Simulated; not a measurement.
Start of a relaxation of (AlN)4/(GaN)4 wurtzite (10-10) superlattice on SiC:

```yaml
crystal:
  lattice:
    - [3.09193, 0.00000, 0.00000]
    - [0.00000, 5.07423, 0.00000]
    - [0.00000, 0.00000, 22.30581]
  atoms:
    - { symbol: Al, position: [0.00000, 0.00000, 0.00000] }
    - { symbol: N, position: [0.00000, 0.37600, 0.00000] }
    - { symbol: Al, position: [0.50000, 0.50000, 0.04057] }
    - { symbol: N, position: [0.50000, 0.87600, 0.04057] }
    - { symbol: Al, position: [0.50000, 0.00000, 0.12172] }
    - { symbol: N, position: [0.50000, 0.37600, 0.12172] }
    - { symbol: Al, position: [0.00000, 0.50000, 0.16229] }
    - { symbol: N, position: [0.00000, 0.87600, 0.16229] }
    - { symbol: Al, position: [0.00000, 0.00000, 0.24344] }
    - { symbol: N, position: [0.00000, 0.37600, 0.24344] }
    - { symbol: Al, position: [0.50000, 0.50000, 0.28401] }
    - { symbol: N, position: [0.50000, 0.87600, 0.28401] }
    - { symbol: Al, position: [0.50000, 0.00000, 0.36515] }
    - { symbol: N, position: [0.50000, 0.37600, 0.36515] }
    - { symbol: Al, position: [0.00000, 0.50000, 0.40573] }
    - { symbol: N, position: [0.00000, 0.87600, 0.40573] }
    - { symbol: Ga, position: [0.00000, 0.00000, 0.48906] }
    - { symbol: N, position: [0.00000, 0.37600, 0.48906] }
    - { symbol: Ga, position: [0.50000, 0.50000, 0.53182] }
    - { symbol: N, position: [0.50000, 0.87600, 0.53182] }
    - { symbol: Ga, position: [0.50000, 0.00000, 0.61734] }
    - { symbol: N, position: [0.50000, 0.37600, 0.61734] }
    - { symbol: Ga, position: [0.00000, 0.50000, 0.66010] }
    - { symbol: N, position: [0.00000, 0.87600, 0.66010] }
    - { symbol: Ga, position: [0.00000, 0.00000, 0.74562] }
    - { symbol: N, position: [0.00000, 0.37600, 0.74562] }
    - { symbol: Ga, position: [0.50000, 0.50000, 0.78838] }
    - { symbol: N, position: [0.50000, 0.87600, 0.78838] }
    - { symbol: Ga, position: [0.50000, 0.00000, 0.87391] }
    - { symbol: N, position: [0.50000, 0.37600, 0.87391] }
    - { symbol: Ga, position: [0.00000, 0.50000, 0.91667] }
    - { symbol: N, position: [0.00000, 0.87600, 0.91667] }
```

Method: PBE (plane waves to 420 eV, PAW). Scalar-relativistic, without spin–orbit coupling. Its k-point mesh 8×5×1, Fermi–Dirac width 0.01 eV.

Held fixed: cell quantities a, b, angles; free forces relaxed under 0.02 eV/Å.

Task: What does it relax into, and how much energy is released?

Result: The energy falls by 0.220 eV, and the end has space group Pmc2_1, which the start had and the run cannot lower.

```yaml
crystal:
  lattice:
    - [3.09193, 0.00000, 0.00000]
    - [0.00000, 5.07423, 0.00000]
    - [0.00000, 0.00000, 22.26386]
  atoms:
    - { symbol: Al, position: [0.00000, 0.99709, 0.99960] }
    - { symbol: N, position: [0.00000, 0.37285, 0.00040] }
    - { symbol: Al, position: [0.50000, 0.49660, 0.04059] }
    - { symbol: N, position: [0.50000, 0.87407, 0.04043] }
    - { symbol: Al, position: [0.50000, 0.99552, 0.12137] }
    - { symbol: N, position: [0.50000, 0.37416, 0.12139] }
    - { symbol: Al, position: [0.00000, 0.49548, 0.16241] }
    - { symbol: N, position: [0.00000, 0.87417, 0.16243] }
    - { symbol: Al, position: [0.00000, 0.99548, 0.24332] }
    - { symbol: N, position: [0.00000, 0.37417, 0.24330] }
    - { symbol: Al, position: [0.50000, 0.49552, 0.28435] }
    - { symbol: N, position: [0.50000, 0.87416, 0.28434] }
    - { symbol: Al, position: [0.50000, 0.99660, 0.36514] }
    - { symbol: N, position: [0.50000, 0.37407, 0.36530] }
    - { symbol: Al, position: [0.00000, 0.49709, 0.40613] }
    - { symbol: N, position: [0.00000, 0.87285, 0.40533] }
    - { symbol: Ga, position: [0.00000, 0.99958, 0.48885] }
    - { symbol: N, position: [0.00000, 0.38307, 0.48697] }
    - { symbol: Ga, position: [0.50000, 0.49947, 0.53235] }
    - { symbol: N, position: [0.50000, 0.88165, 0.53374] }
    - { symbol: Ga, position: [0.50000, 0.00043, 0.61705] }
    - { symbol: N, position: [0.50000, 0.38169, 0.61579] }
    - { symbol: Ga, position: [0.00000, 0.50047, 0.66055] }
    - { symbol: N, position: [0.00000, 0.88168, 0.66181] }
    - { symbol: Ga, position: [0.00000, 0.00047, 0.74517] }
    - { symbol: N, position: [0.00000, 0.38168, 0.74392] }
    - { symbol: Ga, position: [0.50000, 0.50043, 0.78868] }
    - { symbol: N, position: [0.50000, 0.88169, 0.78994] }
    - { symbol: Ga, position: [0.50000, 0.99947, 0.87337] }
    - { symbol: N, position: [0.50000, 0.38165, 0.87199] }
    - { symbol: Ga, position: [0.00000, 0.49958, 0.91688] }
    - { symbol: N, position: [0.00000, 0.88307, 0.91876] }
```
